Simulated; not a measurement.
Base system: CoSi (space group P2_13, No. 198; a = 4.431 Å; non-magnetic).

Structures relaxed with plane-wave PAW DFT at the PBE level (unnamed code 420 eV), no spin-orbit coupling, earlier PAW set.

Base:

Simulated powder pattern, Cu Kα1, λ = 1.54056 Å (kinematic, ideal powder, no thermal factors, no anomalous dispersion; the 14 strongest lines at most, above 2 %, up to 2θ = 90°):

```
2θ (°)  I/Imax (%)    hkl
------  ----------  -----
28.46           20  (110)
35.05           16  (111)
40.69          9.4  (200)
45.75          100  (210)
50.40           47  (211)
62.87          5.9  (221)
66.69          3.2  (301)
70.42          9.8  (311)
74.05          2.8  (222)
77.62          5.4  (302)
81.15           29  (312)
88.11          7.0  (400)
```

After one change:

Simulated powder pattern, Cu Kα1, λ = 1.54056 Å (kinematic, ideal powder, no thermal factors, no anomalous dispersion; the 14 strongest lines at most, above 2 %, up to 2θ = 90°):

```csv
2θ (°),I/Imax (%)
29.15,20
35.90,16
41.69,10
46.88,100
51.67,47
64.52,6.5
68.47,3.2
72.32,9.3
76.09,2.6
79.80,5.2
83.47,29
```

Q: Name the change that was made.
A. pressure 9 GPa
B. pressure 1.8 GPa
C. pressure 18 GPa
D. pressure 4.2 GPa

A: C, pressure 18 GPa. Its volume per atom is 10.14 Å³ against 10.88 Å³, and its space group is P2_13 (No. 198).

Load acts through the strain it causes; cell and atoms are relaxed under it. Stability against distortions was not tested. Competing high-pressure phases were not computed. Seeded moments were not kept for the base. The final runs are not spin-polarised.
